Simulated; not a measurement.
Si_Zn in zinc-blende ZnS (start: the Zn site; 64-site cell, 2×2×2 shifted sampling). Calculation: PBE, PAW (plane waves to 420 eV). Total energies of the localised charge states, counted from that of charge +2, and their image corrections (point charge with alignment); the host's valence-band maximum lies at 5.506 eV on the cells' energy zero and its gap is 2.01 eV.

| charge | moment (μB) | E − E(first) (eV) | correction (eV) |
|---|---|---|---|
| +2 | not spin-polarised | 0.000 | 0.680 |
| +1 | 1.0 | 7.755 | 0.179 |
| 0 | not spin-polarised | 15.005 | 0.000 |

Question: Derive the transition levels above the valence-band maximum and say which of them are thermodynamic.

Answer: A level is the Fermi energy at which two charges have equal formation energy: ε(q/q′) = [E(q′) + corr(q′) − E(q) − corr(q)] / (q − q′) − E_VBM.
ε(+2/+1) = [(7.755 + 0.179) − (0.000 + 0.680)] / 1 − 5.506 = 1.75 eV
ε(+1/0) = [(15.005 + 0.000) − (7.755 + 0.179)] / 1 − 5.506 = 1.57 eV
Charge +1 lies above the lower envelope where its neighbours cross, so the level that counts is ε(+2/0) = [(15.005 + 0.000) − (0.000 + 0.680)] / 2 − 5.506 = 1.66 eV.
Thermodynamic levels at least 0.1 eV inside the gap: (+2/0) at 1.66 eV. They hold to tenths of an eV in this cell. Charges with a result: +2, +1, 0, −1. Others weren't obtained, and one of them could lie lower, also by skipping a charge. At charge −1 the carrier sat in host band states, shallow at most.
